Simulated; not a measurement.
Consider CsPbBr3 in the cubic perovskite structure (space group Pm-3m, No. 221; a = 5.8721 Å).

Levels (PAW): PBEsol (420 eV, spin-orbit coupling left out); HSE06 (420 eV, scalar-relativistic without spin-orbit coupling).

Its gap is 1.43 eV with PBEsol and 2.11 eV with HSE06.

It is then changed as follows: a hydrostatic pressure of 1.8 GPa.

With PBEsol the gap becomes 1.11 eV.

Problem. If the HSE06 correction stayed the same, what would the HSE06 gap be, and what does the HSE06 run give?

Solution. A rigid correction of +0.68 eV gives 1.79 eV. The HSE06 run gives 1.74 eV, so the correction itself changes by -0.05 eV.

Single points use the geometry relaxed with PBEsol. HSE06 gaps are upper bounds (no full band path). Spin-orbit coupling, missing from the scalar runs, can matter with Pb. Load acts through the strain it causes; cell and atoms are relaxed under it. No phonon test of stability was made. Many cubic perovskites are stable only at high temperature; tilts and polar distortions were not tested. This is not the structure that CsPbBr3 has at room temperature and ambient pressure.
